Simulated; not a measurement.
1T (CdI2-type) MgCl2, treated with r²SCAN+rVV10 (plane waves, PAW).

Run with plane-wave cutoff 500 eV, 12×12×8 k mesh (along the axes of the cell as run), Fermi–Dirac smearing 0.05 eV, scalar-relativistic PAW data made under PBE.

Cell (relaxed at this level):

```
MgCl2
1.0
    3.62214     0.00000     0.00000
   -1.81107     3.13686     0.00000
    0.00000     0.00000     5.83121
Mg Cl
1 2
Direct
  0.00000   0.00000   0.00000
  0.33333   0.66667   0.23469
  0.66667   0.33333   0.76531
```

Q: Give the computed band gap.

A: 
band gap: 6.33 eV (on the SCF k mesh)

Computed values are for the static lattice.

The result took roughly 60 core-seconds.
